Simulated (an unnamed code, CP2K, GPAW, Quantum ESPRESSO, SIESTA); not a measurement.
CuAu (P1, 2 atoms in the cell) computed with different codes at matched settings

Self-consistent single point.

```yaml
crystal:
  lattice:
    - [2.85070, 0.00000, 0.00000]
    - [0.00000, 2.85070, 0.00000]
    - [0.00000, 0.00000, 3.58161]
  atoms:
    - { symbol: Cu, position: [0.49451, 0.49531, 0.50347] }
    - { symbol: Au, position: [0.00549, 0.00469, 0.99653] }
```

Shared settings, as the unnamed code writes them: kpoints.mp_grid.grid = 9 9 7; scf.occupations.method = fermi_dirac; scf.occupations.width = 0.1 eV. Potentials and cutoffs stand in the table.

| code | model | pressure (GPa) | largest force (eV/Å) | cutoff |
|---|---|---|---|---|
| GPAW | LDA (Perdew-Wang 92), GPAW PAW datasets LDA (gpaw-data 1.0.1) | -7.32 | 0.215 | 800 eV |
| unnamed code | LDA (PW92), PAW files made with PBE | -9.20 | 0.198 | 420 eV |
| CP2K | LDA (Pade form), GPW, DZVP-MOLOPT-SR-GTH basis, GTH-PADE potentials (GTH_POTENTIALS) | -3.43 | 0.233 | grid 600 Ry |
| Quantum ESPRESSO | LDA (PZ), GBRV 1.5 ultrasoft (LDA) pseudopotentials | -9.73 | 0.202 | 50 Ry |
| SIESTA | LDA PW92, numerical atomic orbitals DZP, PseudoDojo LDA standard norm-conserving potentials (rewritten from UPF to PSML) | -12.00 | 0.246 | grid 400 Ry |

On the unnamed code's run: spin-orbit coupling is off. Spin polarisation is off.

The spread over the programs that give each value: pressure within 8.57 GPa; largest force within 0.048 eV/Å.

CP2K and SIESTA use small atom-centred bases, whose incompleteness enters pressures, forces and empty levels differently from a plane-wave cutoff. The unnamed code's pressure is given at a fixed set of plane waves, as the other plane-wave codes print theirs; with its correction for the finite basis it is -9.13 GPa. The same LDA comes in different parametrisations, which differ slightly. In the pressure, GPAW (by 1.88), CP2K (by 5.77) and SIESTA (by 2.80) lie more than 1 GPa from the median of the plane-wave programs.

The starting cell comes from a database of computed structures (which also holds hypothetical and non-ambient phases and stackings), without a prior relaxation at this level. Its atoms were displaced at random from the sites of space group no. 123.

Left out of this page: Elk (not drawn, or without a comparable value).

Keys are those of the unnamed code.
